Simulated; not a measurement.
Partial pair distribution functions of a relaxed model of amorphous silicon (Si72), broadened by 0.06 Å; density 2.27 g/cm³. Method: PBE, scalar-relativistic without spin-orbit coupling (plane waves to 420 eV, PAW).

Preparation: random packing, a CHGNet melt and quench, and a DFT relaxation. The hot cell started wider than the set density and was brought back towards it in steps. It is the lowest in DFT energy of 2 quenches. It is a model cell: composition and starting density were chosen by hand, and all elements were melted together. No dispersion term was used. A short ab initio anneal came between quench and relaxation. Its density started from a set value of 2.27 and ended at 2.27 g/cm³. The simulated quench (nominally 230 K/ps over its main leg) is rapid and tends to freeze in more defects than a deposited or slowly cooled glass has. One small periodic cell is one sample of the glass; other quenches scatter about these values. The volume was held where the preparation left it and the shape relaxed, at a PBE pressure of -0.3 GPa (tension). On a 2×2×2 Γ-centred mesh force components of up to 0.19 eV/Å stay, since the relaxation ran on one k-point at (1/4, 1/4, 1/4).

```
r (Å)  g Si-Si
-----  -------
2.10      0.00
2.20      0.25
2.30      3.10
2.40      5.63
2.50      2.11
2.60      0.38
2.70      0.13
2.80      0.06
2.90      0.04
3.00      0.20
3.10      0.37
3.20      0.57
3.30      0.84
3.40      0.91
3.50      1.14
3.60      1.21
3.70      1.61
3.80      1.66
3.90      1.58
4.00      1.68
4.10      1.55
4.20      1.19
4.30      0.90
4.40      0.86
4.50      0.75
4.60      0.69
4.70      0.74
4.80      0.67
4.90      0.63
5.00      0.67
5.10      0.78
5.20      0.89
5.30      0.96
5.40      1.08
5.50      1.21
5.60      1.29
```

Within 2.72 Å each Si has 4.06 Si neighbours on average.
